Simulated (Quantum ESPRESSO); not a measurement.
Habitual settings against a tight run: TiTe₂ (P1, 3 atoms in the cell)

Self-consistent single point.

```xyz
3
Lattice="3.8242 0.0000 0.0000 -1.9121 3.3119 0.0000 0.0000 0.0000 6.7183" Properties=species:S:1:pos:R:3 pbc="T T T"
Ti     0.0271     0.0060    -0.0175
Te     1.9321     1.1005     5.0491
Te    -0.0471     2.2054     1.6867
```

Level of theory: PBEsol, GBRV 1.5 ultrasoft (PBESOL) pseudopotentials (plane waves; Quantum ESPRESSO).

Base settings: ecutwfc = 50 Ry; ecutrho = 400 Ry; occupations = smearing; smearing = methfessel-paxton; degauss = 0.0147 Ry; potentials = {Ti: ti_pbesol_v1.4.uspp.F.UPF, Te: te_pbesol_v1.uspp.F.UPF}; K_POINTS = automatic 7 7 4 0 0 0; conv_thr = 1e-11 Ry; mixing_beta = 0.3.

Tight run (finer mesh or higher cutoff; not a proven limit): ecutwfc: 50 Ry → 70 Ry; ecutrho: 400 Ry → 560 Ry; conv_thr: 1e-11 Ry → 7.3e-11 Ry; K_POINTS: automatic 7 7 4 0 0 0 → automatic 10 10 6 0 0 0. It gave Fermi level (on the code's own zero) 7.09 eV; pressure -2.63 GPa; largest force (vector length) 0.273 eV/Å.

Quick runs, as changes from the base:
- A: the base itself
- B: K_POINTS: automatic 7 7 4 0 0 0 → automatic 4 4 4 0 0 0

The count of work is k-points × plane waves × bands × iterations; it is no time. Core times come from one kind of shared machine and are given to one figure; runs under 30 s give none.

The starting cell comes from a database of computed structures (which also holds hypothetical and non-ambient phases and stackings), without a prior relaxation at this level. Its atoms were displaced at random from the sites of space group no. 164. Spin polarisation is off, so a magnetic state, if there is one, cannot be reached.

```tsv
run	energy less tight (meV/atom)	largest miss in a force vector (eV/Å)	count of work / tight	core time / tight (rough)
A	-0.2	0.052	0.19	0.2
B	21.2	0.065	0.064	0.10
```

Among the runs at the tight run's level, the energy misses run from 0.2 to 21.2 meV/atom.

Left out of this page: 4 runs of the series outside the window shown, repeating another row's setting, or not comparable.
